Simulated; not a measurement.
Troubleshooting the program: a failed run on CuPd (Pm-3m, 2 atoms in the cell). The aim is a self-consistent single point with DFT, PBEsol, plane waves, default PAW files made with PBE.

Cell that was meant: a = 2.9880 Å, b = 2.9880 Å, c = 2.9880 Å, α = 90.00°, β = 90.00°, γ = 90.00°.

Part of the input:

Input:
```yaml
  xc: pbesol
  pseudopotentials: { kind: paw }
scf:
  occupations: { method: fixed }
output:
  forces: true
  eigenvalues: true
```

Log, with long lists cut:

```
Error: inconsistent input (scf.occupations.method, magnetization): a σ = 0 step fill (method: fixed, or a smearing width below the step floor) cannot realise an odd electron count (37) without a locked total moment — the per-k integer fill puts the same N_el/2 bands in each spin channel; set magnetization.spin_polarized: true with magnetization.spin_locking.lock_magnetization: hard and an odd magnetization.initial_magnetization (the unpaired electron then fills one channel), or use a smearing method with a finite width, such as fermi_dirac
```

### Question
Read the log: what does the program object to, and what is the fix?

### Answer
The fault is an odd electron count with paired, fixed occupations; here the program stops on it instead of giving results. To fix it, use a smearing, which suits a metal such as this one. Two spin channels with a locked odd total moment would also get past the check, but would force a magnetic moment on the cell. The program stopped before any SCF iteration.

The sound input it was made from differs as follows (other fixes are possible):
```diff
-  occupations: { method: fixed }
+  occupations: { method: fermi_dirac, width: 0.0037 Ry }
```

With that input, the run converged in 6 iterations: free energy E − TS (on the zero of these files) -13495.6259 eV; Fermi level (on the code's own zero) 17.78 eV; pressure -4.53 GPa (DFT, PBEsol, plane waves, default PAW files made with PBE).

On the sound input: the starting cell comes from a database of published, mostly measured structures (it also holds non-ambient and calculated ones), without a prior relaxation at this level. Spin polarisation is off. With a pressure of about -5 GPa the cell is away from its equilibrium volume at this level. The program's pressure includes its estimate of the finite-basis (Pulay) stress.
